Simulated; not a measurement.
The reference is AlP in the zinc blende structure (space group F-43m, No. 216; a = 5.507 Å). Axes: x, y, z lie along the cube axes.

The values are results of PBE/PAW, no spin-orbit coupling, earlier PAW set, not measurements.

Base values:

* **Smallest direct gap**: 3.09 eV
* **Volume per atom**: 20.88 Å³
* **Band gap**: 1.63 eV

It is then changed as follows: tensile biaxial strain of 3.69 % in the plane normal to [111], as in epitaxy on a mismatched substrate; the out-of-plane cell vector and the atoms relax.

Problem. How does this affect the smallest direct gap, volume per atom and band gap?

Solution. The smallest direct gap falls by 0.805 eV, from 3.09 eV to 2.28 eV; the volume per atom increases by 1.17 Å³, from 20.88 Å³ to 22.05 Å³; the band gap decreases by 0.20 eV, from 1.63 eV to 1.43 eV.

No phonon test of stability was made.
